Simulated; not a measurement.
The reference is MoS$_{2}$ in the 2H-MoS2 type structure (space group P6_3/mmc, No. 194; a = 3.149 Å, c = 12.090 Å; layered, stacked along the Cartesian z axis).

(Cell as relaxed with PBE-D3(BJ).)

Levels (PAW): PBE-D3(BJ) (420 eV, scalar-relativistic without spin-orbit coupling); r2SCAN+rVV10 (500 eV, spin-orbit coupling left out).

Each level relaxes its own structure.

```csv
base,PBE-D3(BJ),r2SCAN+rVV10
volume per atom,17.31 Å³,18.07 Å³
lattice parameter a,5.951 bohr,5.996 bohr
band gap,0.78 eV,1.01 eV
```

Now apply this change: Se takes the place of S on all its sites, then cell and atoms are relaxed.

| quantity | PBE-D3(BJ) | r2SCAN+rVV10 |
|---|---|---|
| volume per atom | 19.74 Å³ | (withheld) |
| c/a ratio | 3.886 | (withheld) |
| hole mass | 1.6 mₑ along c, 0.75 mₑ across (at Γ) | (withheld) |
| band gap | 0.75 eV | (withheld) |

**Question.** What does r2SCAN+rVV10 give?

**Answer.** 
- volume per atom, r2SCAN+rVV10: 20.64 Å³
- c/a ratio, r2SCAN+rVV10: 3.961
- hole mass, r2SCAN+rVV10: 1.2 mₑ along c, 0.83 mₑ across (at Γ)
- band gap, r2SCAN+rVV10: 0.98 eV

PBE-D3(BJ)'s volume per atom lies 0.90 Å³ below r2SCAN+rVV10's (4.4 %); PBE-D3(BJ)'s c/a ratio lies 0.0745 below r2SCAN+rVV10's; PBE-D3(BJ)'s band gap lies 0.237 eV below r2SCAN+rVV10's. Neither level is exact; r2SCAN+rVV10 is the comparison here, not a measurement.

Masses are band curvatures over ±0.01 Å⁻¹ around the edge. No phonon test of stability was made.
